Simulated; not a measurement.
Start from BaF2 (space group P6_3/mmc, No. 194; a = 4.358 Å, c = 5.996 Å; a cell from a computed database, its experimental status unchecked).

The values are results of PBEsol, PAW, 420 eV (no SOC), not measurements.

One change was made to it. Results:

```tsv
quantity	base	after
band gap	5.98 eV	5.27 eV
gap character	indirect, Γ → K	indirect, M → Γ
electron mass	0.55 mₑ along c, 0.62 mₑ across (at K)	0.47 mₑ (at Γ)
width of the top valence band	0.65 eV	0.68 eV
```

### Question
Which of these changes matches the shifts?
A. Ba → Mg
B. Ba → Ca
C. F → Br

### Answer
A, Ba → Mg. For comparison, the band gap in the other runs: Ba → Ca gives 6.02 eV; F → Br gives 2.83 eV.

Masses are band curvatures over ±0.01 Å⁻¹ around the edge. Stability against distortions was not tested. As relaxed here, MgF2, CaF2 and BaBr2 are hypothetical phases, not in the database extracts checked. MgF2 changed shape or symmetry markedly on relaxing and may have left the parent's structure type.
